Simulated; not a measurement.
```
CELL_PARAMETERS angstrom
     -5.77295     5.78036     5.77877
      5.77267    -5.78836     5.78650
      5.77370     5.78911    -5.78678
ATOMIC_POSITIONS crystal
  Al 0.00283 0.25320 0.74877
  Ge 0.00362 0.49945 0.50162
  Ge 0.99633 0.74655 0.25062
  Ge 0.24296 0.99891 0.74982
  Ge 0.00320 0.99789 0.99628
  Ge 0.24844 0.25263 0.50083
  Ge 0.24761 0.50257 0.25064
  Ge 0.49757 0.74557 0.74922
  Ge 0.24858 0.74756 0.00034
  Ge 0.49858 0.00803 0.50516
  Ge 0.49952 0.25368 0.25588
  Ge 0.75076 0.49319 0.74630
  Ge 0.50410 0.50705 0.00457
  Al 0.75389 0.74885 0.49923
  Al 0.75466 0.99769 0.24556
  Al 0.74902 0.24883 0.99540
  Ge 0.25128 0.49961 0.00174
  Ge 0.25163 0.75408 0.75309
  Ge 0.24418 0.00012 0.49788
  As 0.49894 0.24798 0.00019
  Ge 0.24769 0.25144 0.25262
  Ge 0.50376 0.49518 0.74841
  As 0.50257 0.75224 0.50037
  As 0.74887 0.99841 0.99422
  As 0.50041 0.99836 0.24668
  Ge 0.75424 0.24922 0.75104
  Ge 0.75444 0.50297 0.50269
  Ge 0.99791 0.74727 0.00187
  Ge 0.75034 0.75052 0.25149
  Ge 0.99576 0.00276 0.74828
  Ge 0.99900 0.24939 0.49807
  Ge 0.99730 0.49881 0.25112
```

The mixing enthalpy is taken against the end members in the zinc blende type, relaxed in the same cell and mesh.

Calculation: PBE (plane waves to 420 eV, PAW). Scalar-relativistic, without spin–orbit coupling; PBE gaps are too small against experiment. Its k-point mesh 3×3×3, Fermi–Dirac width 0.01 eV.

### Question
Give the composition and order of this alloy cell, and its volume, bond lengths, mixing enthalpy and gap.

### Answer
A 32-atom cell of (Al,Ge)(As,Ge) started in the zinc blende structure, site fractions Al 0.250, Ge 0.750, As 0.250, Ge 0.750, short-range order -0.06 among the nearest mixed sites of the first mixed sublattice (0 is random, a negative value favours unlike neighbours), space group P1 at the end.
volume per atom: 24.14 Å³
Ge–Ge bonds (within 1.22 times the sum of covalent radii): 2.498 Å on average, from 2.457 to 2.532 (37)
Al–Ge bonds (within 1.22 times the sum of covalent radii): 2.486 Å on average, from 2.467 to 2.516 (11)
As–Ge bonds (within 1.22 times the sum of covalent radii): 2.533 Å on average, from 2.499 to 2.565 (11)
Al–As bonds (within 1.22 times the sum of covalent radii): 2.520 Å on average, from 2.501 to 2.550 (5)
mixing enthalpy per site of the first mixed sublattice: 201 meV
departure of the mean lattice parameter from Vegard's line: +0.5 %
PBE gap over the mesh and listed points off it: closed or nearly so
